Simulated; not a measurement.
Structure of amorphous In$_{9}$Ga$_{9}$Zn$_{9}$O$_{38}$Si (periodic cell):

```
CELL_PARAMETERS angstrom
      9.45885     0.03169    -0.11770
      0.03169     9.38881     0.02612
     -0.11770     0.02612     9.44348
ATOMIC_POSITIONS crystal
  In 0.96485 0.65953 0.49815
  In 0.32998 0.35415 0.68845
  In 0.46790 0.02012 0.51608
  In 0.93890 0.84835 0.96350
  In 0.30560 0.63537 0.51930
  In 0.00167 0.20673 0.80155
  In 0.56672 0.39177 0.31485
  In 0.65593 0.35171 0.64336
  In 0.17942 0.83126 0.26089
  Ga 0.75316 0.19512 0.09172
  Ga 0.44475 0.03555 0.20170
  Ga 0.55214 0.43669 0.97475
  Ga 0.61955 0.92493 0.94681
  Ga 0.10520 0.49029 0.26748
  Ga 0.90109 0.23528 0.42134
  Ga 0.43541 0.65378 0.14368
  Ga 0.78735 0.92978 0.27676
  Ga 0.27284 0.92975 0.93939
  Zn 0.14017 0.98562 0.60642
  Zn 0.61435 0.74636 0.42918
  Zn 0.78827 0.98278 0.62593
  Zn 0.25248 0.20721 0.38821
  Zn 0.77934 0.61113 0.14391
  Zn 0.14992 0.57185 0.89117
  Zn 0.26042 0.31137 0.03523
  Zn 0.49519 0.69841 0.77034
  Zn 0.06234 0.12467 0.14843
  O  0.44774 0.90347 0.84323
  O  0.94559 0.61433 0.27946
  O  0.13309 0.49181 0.47168
  O  0.76841 0.37897 0.44878
  O  0.28414 0.63367 0.28136
  O  0.41528 0.43450 0.11593
  O  0.68471 0.58453 0.71439
  O  0.58616 0.94006 0.32924
  O  0.45034 0.20697 0.31750
  O  0.11815 0.45446 0.07868
  O  0.63897 0.12543 0.60569
  O  0.81113 0.83454 0.46414
  O  0.28942 0.15039 0.59101
  O  0.51787 0.32654 0.81974
  O  0.54102 0.63621 0.97269
  O  0.06748 0.26633 0.30996
  O  0.17190 0.34236 0.83530
  O  0.47186 0.78660 0.56698
  O  0.84592 0.37569 0.78126
  O  0.14769 0.77001 0.98151
  O  0.59912 0.61501 0.27111
  O  0.97307 0.62696 0.71542
  O  0.11454 0.00024 0.81298
  O  0.95581 0.12313 0.58293
  O  0.58747 0.09089 0.05454
  O  0.26370 0.10194 0.06726
  O  0.38081 0.85238 0.11871
  O  0.70053 0.38410 0.10793
  O  0.99339 0.92887 0.19433
  O  0.91432 0.14591 0.99647
  O  0.46280 0.43826 0.52022
  O  0.31107 0.58362 0.74308
  O  0.29621 0.99780 0.35002
  O  0.74466 0.83873 0.09887
  O  0.86416 0.61608 0.95485
  O  0.13878 0.80728 0.49876
  O  0.80548 0.13111 0.27789
  O  0.77365 0.91731 0.82237
  Si 0.83862 0.55432 0.79492
```

Methods: PBE, scalar-relativistic without spin-orbit coupling; r2SCAN, scalar-relativistic without spin-orbit coupling; HSE06, scalar-relativistic without spin-orbit coupling. Neutral PBE cell, which sets geometry, pressure and energy: sampling: a 2×2×2 Γ-centred mesh; Fermi-Dirac width 0.02 eV; no spin polarisation. Exact exchange is cut at the faces of this 9 Å cell, which leaves hybrid gaps a finite-size error.

A CHGNet melt-quench gave the starting glass, which DFT then relaxed. O atoms were pushed apart during the dynamics, to hinder bonds among them. The hot cell started wider than the set density and was brought back towards it in steps. It is the lowest in DFT energy of 2 quenches. It is a model cell: composition and starting density were chosen by hand, and all elements were melted together. No dispersion term was used. Cooling ran many orders faster than in experiment, which tends to leave more defects and strain. Values belong to this one cell and scatter from quench to quench. The volume was held where the preparation left it and the shape relaxed. Cycles of charging lowered its energy after that relaxation.

**Question.** Give the pressure and the spacing of the highest filled and lowest empty levels.

**Answer.** 
Pressure on a 2×2×2 Γ-centred mesh: -6.0 kbar
Largest force and stress component on that mesh (the relaxation ran on the zone centre alone): 0.07 eV/Å and 0.9 GPa
Level gap on a 2×2×2 Γ-centred mesh (PBE): 0.84 eV
Level gap at the zone centre (PBE): 0.86 eV
Level gap at the zone centre (r2SCAN): 1.30 eV
Level gap at the zone centre (HSE06): 2.40 eV
Distance between the nearest levels spread over more than a fifth of the atoms or a third of the atoms of their main element (six at least) (PBE, zone centre): 1.02 eV

**Question.** At PBE and the zone centre, how localised are the states just below and above the Fermi level (participation number: the atoms over which a state spreads)?

**Answer.** The highest filled state is spread over 3.4 atoms' worth, largest on O37, with weights by element (charge in smoothed Voronoi cells) O 0.86, Zn 0.11, Ga 0.02. The lowest empty state is spread over 61.4 atoms' worth, largest on In3, with weights by element (charge in smoothed Voronoi cells) O 0.51, In 0.19, Zn 0.16.

At PBE the levels at the filled edge of the gap are localised (band-tail or defect states).

Neighbours within In-In 3.12 Å, In-Ga 2.90 Å, In-Zn 2.90 Å, In-O 2.86 Å, In-Si 2.78 Å, Ga-Ga 2.68 Å, Ga-Zn 2.68 Å, Ga-O 2.36 Å, Ga-Si 2.56 Å, Zn-Zn 2.68 Å, Zn-O 2.50 Å, Zn-Si 2.56 Å, O-O 1.58 Å, O-Si 2.12 Å, Si-Si 2.60 Å count as bonded. Two cations that share two anions don't count as bonded, nor two that share one unless they lie closer than In-In 3.04 Å, In-Ga 2.82 Å, In-Zn 2.82 Å, In-Si 2.71 Å, Ga-Ga 2.61 Å, Ga-Zn 2.61 Å, Ga-Si 2.49 Å, Zn-Zn 2.61 Å, Zn-Si 2.49 Å, Si-Si 2.38 Å.

Added carriers, by PBE, scalar-relativistic without spin-orbit coupling on the zone centre alone. Charged cells keep the cell fixed and stand in a uniform background, with no image correction, at a width of 0.01 eV; where the count is odd the moment is locked at 1 μB, unless the neutral cell bore moments. Each starts from the undistorted neutral geometry alone. PBE's self-interaction favours spread-out carriers, so it can miss traps that a hybrid finds.

**Question.** What happens at PBE when the cell takes an extra electron and the atoms relax?

**Answer.** Relaxation lowers the charged cell by 0.01 eV. The largest moves are O31 0.02 Å, In3 0.02 Å, O49 0.01 Å, In1 0.01 Å. The level that holds the added charge spreads over 61.3 atoms' worth, most on In3 (weight 0.02): a carrier spread over the cell. No bond crosses its cut-off with a change of over 0.15 Å (metal-metal contacts aside). Made neutral again at that geometry, the cell lies +0.01 eV from the neutral start.

**Question.** What happens at PBE when the cell takes a hole and the atoms relax?

**Answer.** Relaxation lowers the charged cell by 0.17 eV. The largest moves are Zn24 0.29 Å, O37 0.24 Å, O33 0.16 Å, Zn25 0.14 Å. The level that was emptied spreads over 2.8 atoms' worth, most on O37 (weight 0.56): a localised (trapped) carrier, which neighbours of that atom can share. No bond crosses its cut-off with a change of over 0.15 Å (metal-metal contacts aside). Made neutral again at that geometry, the cell lies +0.62 eV from the neutral start (a closed shell was imposed there, with levels 0.10 eV apart, so this is an upper bound).
